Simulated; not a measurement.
Run on SnSb (CsCl-type, Pm-3m, not the rocksalt-like ambient phase; 2 atoms in the cell): zone-centre phonon calculation.

Level of theory: LDA (PW92), default PAW files made with PBE (plane waves).

```
CELL_PARAMETERS angstrom
      3.79190     0.00000     0.00000
      0.00000     3.79190     0.00000
      0.00000     0.00000     3.79190
ATOMIC_POSITIONS crystal
  Sn 0.50000 0.50000 0.50000
  Sb 0.00000 0.00000 0.00000
```

Reference input (self-consistent single point, DFT, LDA (PW92), plane waves, default PAW files made with PBE): basis.ecutwfc = 420 eV; kpoints.mp_grid.grid = 9 9 9; hamiltonian.xc = lda; hamiltonian.pseudopotentials = {kind: paw} (the program's default PAW files); scf.occupations.method = gaussian; scf.occupations.width = 0.1 eV. This run's input differs from it in these lines:

Input:
```diff
@@ -13,3 +13,3 @@
   mp_grid:
-    grid: [9, 9, 9]
+    grid: [12, 12, 12]
 hamiltonian:
@@ -22,6 +22,5 @@
     width: 0.1
-output:
-  forces: true
-  eigenvalues: true
-  stress: true
+phonons:
+  method: dfpt
+  qmesh: [1, 1, 1]
```

Output (repeated stretches shortened):

```
SCF iter   1: F=—  HF=-12215.136639 eV  |F-HF|=—  |Δ(HF+E_count)|=         —  Δρ=6.50e-3  dr2=1.01e-2  ethr=1.77e-3  ⟨swp⟩=6.0  Hψ=18672  notcnv=0
all-band conjugate gradients solve this SCF's bands
preconditioner: auto → Kerker (q_TF=auto, 2.456 Å⁻¹)
SCF iter   2: F=—  HF=-12215.131315 eV  |F-HF|=—  |Δ(HF+E_count)|=   5.32e-3  Δρ=3.55e-3  dr2=3.18e-3  ethr=3.47e-5  ⟨swp⟩=1.9  Hψ=5697  notcnv=0
   [... lines left out ...]
SCF iter   6: F=—  HF=-12215.130114 eV  |F-HF|=—  |Δ(HF+E_count)|=   1.04e-6  Δρ=8.50e-6  dr2=4.31e-8  ethr=1.09e-8  ⟨swp⟩=2.3  Hψ=4852  notcnv=0
SCF iter   7: F=—  HF=-12215.130114 eV  |F-HF|=—  |Δ(HF+E_count)|=   8.78e-9  Δρ=1.35e-6  dr2=7.30e-10  ethr=1.49e-10  ⟨swp⟩=2.7  Hψ=6449  notcnv=0
SCF iter   8: F=—  HF=-12215.130114 eV  |F-HF|=—  |Δ(HF+E_count)|=  8.73e-11  Δρ=2.95e-7  dr2=3.16e-11  ethr=2.52e-12  ⟨swp⟩=2.4  Hψ=5748  notcnv=0
SCF iter   9: F=-12215.130114 eV  HF=-12215.130114 eV  |F-HF|=1.82e-12  |Δ(HF+E_count)|=  1.64e-11  Δρ=9.74e-8  dr2=3.40e-12  ethr=1.00e-12  ⟨swp⟩=7.5  Hψ=17841  notcnv=0
SCF 1 converged in 9 iterations: F = -12215.130114 eV  dr2 = 3.40e-12
DFPT response loops at Γ: preconditioner auto → Kerker (q_TF=auto, 2.456 Å⁻¹) (partly filled bands, converged f_vac=0.000) …
Free energy (F): -12215.130114 eV
Internal energy: -12215.125092 eV  (E = F + TS)
E sigma→0 (E₀):  -12215.127603 eV
Entropy (-TS):   -0.005022 eV (-2.511 meV/atom)
Fermi energy:    10.764891 eV
--- Phonons (Γ-DFPT): 2 representative perturbations + reference, on 196 of 1728 k-points (Σ response iterations 5) ---
   [... lines left out ...]
  largest difference from the sums on the solved wave vectors: F 8.45e-1 eV, S 1.10e-3 and C_V 2.58e-4 eV/K
  zero-point energy: 0.014883 eV/cell   skipped modes (ω ≤ 0): 3   left out of the sums: 1.22e-4 of the cell's modes …
```

The run converged in 9 iterations. 

Summary of the result:
| Item | Result |
|---|---|
| Free energy E − TS (on the zero of these files) | -12215.1301 eV |
| Fermi level (on the code's own zero) | 10.76 eV |
| Zone-centre frequencies (cm⁻¹; negative means imaginary) | 0, 0, 0, 58, 58, 58 |

Only the zone centre was solved. The zero-point energy in the log is interpolated from the force constants of a single cell, so it is not a converged value for the crystal, and the frequencies don't show whether the structure is stable at other wave vectors.

The starting cell comes from a database of computed structures (which also holds hypothetical and non-ambient phases and stackings), without a prior relaxation at this level. Its lattice was rescaled by up to half a per cent.

Cost on one core of a shared machine: roughly 60 s.
